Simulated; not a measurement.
# C, point defects

Start from an 8-atom supercell of C in the diamond structure (space group Fd-3m, No. 227; a = 3.5716 Å) at its relaxed geometry.

One neutral defect a cell, atoms relaxed at fixed cell.

Levels (PAW, earlier PAW set): PBE (420 eV, no SOC); r2SCAN (500 eV, no spin-orbit coupling).

The base cell above is that of PBE; each level relaxes its own structures.

| case | largest displacement of a host atom from its site in the perfect cell, PBE | largest displacement of a host atom from its site in the perfect cell, r2SCAN |
|---|---|---|
| Mo on a C site | 0.23 Å | 0.22 Å |
| C interstitial (started 1.46 Å from the nearest host atom in PBE, 1.45 Å in r2SCAN) | 0.64 Å | 0.63 Å |
| Li interstitial (started 1.46 Å from the nearest host atom in PBE, 1.45 Å in r2SCAN) | 0.07 Å | 0.07 Å |
| C vacancy | 0.10 Å | 0.10 Å |
| Pb on a C site | 0.26 Å | 0.26 Å |

As tabulated, the two levels differ by at most 0.01 Å. They put the cases in the same order.

Other magnetic orders, which the real material may have, were not ruled out. In so small a cell the defect repeats every few ångströms: this is an ordered compound, not a dilute defect. Starting moments died away, wholly or in part, for Mo on a C site, the C interstitial, the Li interstitial and more; another magnetic solution may exist.
